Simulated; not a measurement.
Consider the following.

```yaml
crystal:
  lattice:
    - [-1.66025, 1.66025, 5.64450]
    - [1.66025, -1.66025, 5.64450]
    - [1.66025, 1.66025, -5.64450]
  atoms:
    - { symbol: Nb, position: [0.75019, 0.75019, 0.00000] }
    - { symbol: Nb, position: [0.50019, 0.00019, 0.50000] }
    - { symbol: P, position: [0.33244, 0.33244, 0.00000] }
    - { symbol: P, position: [0.08244, 0.58244, 0.50000] }
```

Computed with PBEsol with spin-orbit coupling, rigid bands (plane waves, PAW). Condition of this run: spin-orbit coupling switched on. Cell: cell and atoms relaxed with PBEsol.

Task: Is this a good metal at this level?

Result: No. No gap is resolved, and few carriers conduct, as in a semimetal or a zero-gap semiconductor. N(E_F) = 0.162 states/eV a cell at 300 K and the Drude plasma energy along the best axis is 1.29 eV, against 9 to 13 eV for Cu, Ag and Al at such levels.

Computed structure, not matched to a measured one here, so possibly hypothetical: NbP (I4_1md).
